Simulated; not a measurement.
Cost and result by functional for the adsorption energy of OH on the 1x1 (0001) surface of hexagonal WC (cut with top plane W), one in a 2x2 cell, started at the site 'over C at depth 1.4 Å', in the program (plane waves, PAW). Single points on the PBE structure, on one kind of machine; costs are rough ratios of the slab run's core time (references not counted) to the cheapest single point. r2SCAN's cost holds its higher cutoff (500 against 420 eV). The yardstick is r2SCAN, the highest level run here, not a measurement.

Set-up: 30 atoms, 8.4 Å thick at the start under the adsorbate (thin: gaps and levels are the slab's own); mesh 6x6x1; 0.1 eV smearing; dipole correction on; 12 atoms held, the rest relaxed; no symmetry held; no spin, no spin-orbit, no U, no dispersion correction. At the end it is bonded to 3 W. In PBE it is, or lies within 0.03 eV of, the lowest of the starts that converged. These notes are the PBE run's. Adsorption energies are against H2O(g) − ½ H2(g). A negative adsorption energy means that the adsorbate is more stable on the surface than in its reference.

| functional | relative cost | adsorption energy (eV) | less r2SCAN (eV) |
|---|---|---|---|
| RPBE | 1 | -0.94 | 0.66 |
| r2SCAN | 2 | -1.60 | 0.00 |
| PBE (the relaxed run's value) | – | -1.23 | 0.36 |

Of the other levels, PBE lies closest to r2SCAN (0.36 eV) and RPBE furthest (0.66 eV). Differences are of unrounded values. Closeness to the yardstick is no proof of accuracy.

The program is a first-principles code.
